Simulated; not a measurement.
# A short convergence ladder for O₂ (C2/m, 2 atoms in the cell)

```
O2
1.0
    2.86566    -1.67073     0.00000
    2.86566     1.67073     0.00000
   -2.40646     0.00000     3.66528
O
2
Cartesian
 -0.22851   0.00000   0.57021
  3.55337   0.00000   3.09508
```

Base method: LDA (PW92), default PAW files made with PBE (plane waves).

Base settings: basis.ecutwfc = 420 eV; kpoints.mp_grid.grid = 9 9 7; hamiltonian.xc = lda; hamiltonian.pseudopotentials = {kind: paw} (the program's default PAW files); scf.occupations.method = fixed. The runs are without spin polarization, though O₂ molecules carry a moment, and fill the lowest six bands at every k-point although the bands overlap. The energies and forces are those of this constrained state, not of the magnetic ground state.

**The force threshold of a relaxation**

On O2 (C2/m, 2 atoms in the cell): one atom moved by 0.15 angstrom.

In this ladder: relax = atoms.

The mesh stays at the base's, so the ladder's end is converged at best in this setting alone.

Only quantities that move along the ladder and can be compared are tabulated.

```csv
relax.f_tol,free energy less the last step's (meV/atom),largest force left (eV/Å),relaxation steps
0.2 eV/Å,0.24,0.1702,6
0.1 eV/Å,0.04,0.0246,6
0.05 eV/Å,0.04,0.0243,6
0.03 eV/Å,0.04,0.0241,7
0.02 eV/Å,0.04,0.0240,7
0.005 eV/Å,0.00,0.0045,7
0.001 eV/Å,0.00,0.0001,8
```

The largest force left falls with the threshold by construction. The threshold acts on single force components, while the table gives the length of the force vector, which can therefore stand slightly above it (as at 0.02 eV/Å).

Coarsest relax.f_tol that holds the free energy within 0.2 meV/atom of the last step, with all finer ones: 0.1 eV/Å; the step before is off by 0.24 meV/atom.

On the base run: the starting cell comes from a database of computed structures (which also holds hypothetical and non-ambient phases and stackings), without a prior relaxation at this level. Its lattice was rescaled by up to half a per cent. In the base run, with a pressure of about -7 GPa the cell is away from its equilibrium volume at this level. In the base run, forces exceed 1 eV/Å.

Keys are those of the program.
